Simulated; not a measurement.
Base system: ZnSiP$_{2}$ in the chalcopyrite structure (space group I-42d, No. 122; a = 5.353 Å, c = 10.446 Å).

The change: Sn takes the place of Si on all its sites, then cell and atoms are relaxed.

Levels (PAW, earlier PAW set): PBEsol (420 eV, spin-orbit coupling left out); HSE06 (420 eV, scalar-relativistic without spin-orbit coupling).

The geometry is relaxed with PBEsol.

```
Item               Value
---------------  -------
PBEsol band gap  0.79 eV
```

With HSE06 at the same geometry, the band gap increases by 0.92 eV, from 0.79 eV to 1.71 eV.

Single points use the geometry relaxed with PBEsol. No phonon test of stability was made.
